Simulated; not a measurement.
# A computed series for KTaO3: response to strain

The parent structure is KTaO3 in the cubic perovskite structure (space group Pm-3m, No. 221; a = 3.985 Å). Axes: x, y, z lie along the cube axes.

Strains are applied to the cell and any free atomic positions relax.

Method: Kohn–Sham DFT with the PBEsol functional, run with PAW and 420 eV plane waves, scalar-relativistic without spin-orbit coupling.

Notes on the quantities. energy relative to the base: free energy F.

| variant | energy relative to the base | smallest direct gap | volume per atom | band gap |
|---|---|---|---|---|
| base | 0 meV/atom | 2.75 eV | 12.66 Å³ | 2.14 eV |
| tensor shear ε_xy = +2.00 % | ___ | 2.58 eV | 12.65 Å³ | ___ |
| tensor shear ε_xy = +0.33 % | +0.2 meV/atom | 2.72 eV | 12.66 Å³ | 2.12 eV |
| tensor shear ε_xy = +1.00 % | +1.6 meV/atom | 2.67 eV | 12.66 Å³ | 2.10 eV |
| tensor shear ε_xy = +1.67 % | ___ | 2.61 eV | 12.66 Å³ | ___ |

Q: Complete the table.

A: 
- tensor shear ε_xy = +2.00 %, energy relative to the base: +6.3 meV/atom
- tensor shear ε_xy = +2.00 %, band gap: 2.05 eV
- tensor shear ε_xy = +1.67 %, energy relative to the base: +4.4 meV/atom
- tensor shear ε_xy = +1.67 %, band gap: 2.07 eV

Spin-orbit coupling, missing from the scalar runs, can matter with Ta. Gaps are Kohn–Sham eigenvalue differences; semilocal functionals usually give less than the measured gap. No phonon test of stability was made.
